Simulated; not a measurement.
Terminations of the (111) surface of germanium, measured from the surface 'H on every dangling bond'. Atoms come from or go to: B: alpha boron, Br: ½ Br2(g), Cl: ½ Cl2(g), Ge: germanium, H: ½ H2(g), Si: silicon. ΔE is the energy of forming the row's surface from that one (negative: more stable at these reservoirs); the vacuum level's shift is aligned on the shared bottom. No zero-point or thermal terms. These are constructed structures in small cells; real faces may alloy, dewet or reconstruct in larger ones, and not all known structures of the face are among them. Slabs of about 15 Å with all that they carry, Fermi-Dirac smearing of 0.025 eV. Bottom of the slabs: built like the top, H on every dangling bond, free. Relaxed from the named starts with such symmetry as they have, on meshes of like density; energies extrapolated to zero smearing; no spin-orbit coupling, no U. Spin-polarised runs, if any, are marked in brackets, and their order is one that fits the cell; the others ran without spin. Where a second, spin-polarised start was run, the lower counts. A dash marks a value that is undefined for that row (no clear gap, or no work function of a gapped slab) or was not read reliably on its mesh.

All values below come from PBE (plane waves to 420 eV, PAW).

| surface | atoms added per 1x1 | ΔE per 1x1 (eV) | shift of the vacuum level (eV) | work function (eV) |
|---|---|---|---|---|
| H on 3 of 4 dangling bonds, none on one top Ge (three bonds, one dangling bond) [spin, 0.9 μB a cell] | -0.25 H | 0.18 | 0.12 | 4.52 |
| Si on all surface atoms, Cl on every dangling bond | +1 Cl, -1 Ge, -1 H, +1 Si | -1.63 | 0.99 | – |
| Si on all surface atoms, H on every dangling bond | -1 Ge, +1 Si | -0.06 | -0.08 | – |
| Si on the surface atoms and those under them, Cl on every dangling bond | +1 Cl, -2 Ge, -1 H, +2 Si | … | 1.04 | – |
| Si on all atoms bonded under the surface atoms, H on every dangling bond | -1 Ge, +1 Si | 0.06 | -0.02 | – |
| B on one of 4 surface atoms (three bonds, no cap there), Cl on every dangling bond elsewhere | +0.25 B, +0.75 Cl, -0.25 Ge, -1 H | -0.64 | 1.64 | 5.96 |
| Si on the surface atoms and those under them, H on every dangling bond | -2 Ge, +2 Si | 0.00 | -0.07 | – |
| Si on one of 4 atoms of the third shell, Cl on every dangling bond | +1 Cl, -0.25 Ge, -1 H, +0.25 Si | … | 1.66 | – |
| Cl on every dangling bond | +1 Cl, -1 H | -1.39 | 1.67 | – |
| B on one of 4 atoms under the surface, Cl on every dangling bond [spin start, no net moment] | +0.25 B, +1 Cl, -0.25 Ge, -1 H | … | 1.83 | – |
| Br on every dangling bond | +1 Br, -1 H | -1.10 | 1.22 | – |
| Si on all atoms bonded under the surface atoms, no caps [all surface atoms kept alike by symmetry, no buckling or spin order tried] | -1 Ge, -1 H, +1 Si | 0.83 | 0.08 | 4.48 |

Problem. Complete the blanks.

Solution. 
- Si on the surface atoms and those under them, Cl on every dangling bond, ΔE per 1x1 (eV): -1.54
- Si on one of 4 atoms of the third shell, Cl on every dangling bond, ΔE per 1x1 (eV): -1.36
- B on one of 4 atoms under the surface, Cl on every dangling bond [spin start, no net moment], ΔE per 1x1 (eV): -1.12
